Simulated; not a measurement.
A junction of MgTe and CdTe (zinc blende or diamond type) with the (111) plane, the lattice of CdTe, plain interfaces has a valence offset of +0.51 eV and a conduction offset of -1.03 eV (CdTe less MgTe; cell of 4/5 layers).

Plane-wave PAW runs of the program at 420 eV without spin–orbit coupling: superlattices relaxed at PBE give the line-up of the potential, and HSE06 the edges of the strained bulks, on coarser meshes and at the points of PBE's edges. Conduction edges are the lowest valleys, and lattices are PBE's, which mostly lie over measured ones. Materials are held in the type named, stable or not, and perovskites are cubic and untilted by symmetry.

The pair is picked from cases where an offset moves by 0.05 eV or more; larger jumps than 0.2 eV per 1 % of strain, or 0.6 eV, are left out as doubtful line-ups.

**Question.** How do they change on going to the lattice of MgTe, all else kept?

**Answer.** The valence offset moves by +0.20 eV to +0.71 eV, and the conduction offset stays within 0.05 eV, at -1.03 eV.
